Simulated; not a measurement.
The starting structures come from a database of crystals and need not be the phases stable at ambient conditions.

By PBEsol, the system below comes out a metal.

The ballistic (Sharvin) conductance counts the channels at the Fermi level: G/A = (e²/h) × channels of both spins per area.

Data:

```xyz
2
Lattice="3.0869 0.0000 0.0000 0.0000 3.0869 0.0000 0.0000 0.0000 2.9942" Properties=species:S:1:pos:R:3 pbc="T T T"
Mg     0.0000     0.0000     0.0000
Rh     1.5434     1.5434     1.4971
```

Space group of this cell: P4/mmm. The cell is strained (lengths along the current scaled by 0.97, ions clamped); by PBEsol its mean pressure is 3.6 GPa.

The current flows along the normal of the first two printed cell vectors, the (001) (indices of the unstrained crystal) plane of the conventional cell. No spin-orbit coupling; the value is a mean over 0.1 eV about the Fermi level.

**Question.** Predict the ballistic conductance per area from PBEsol.

**Answer.** 0.99 × 10¹⁵ S/m² for both spins.
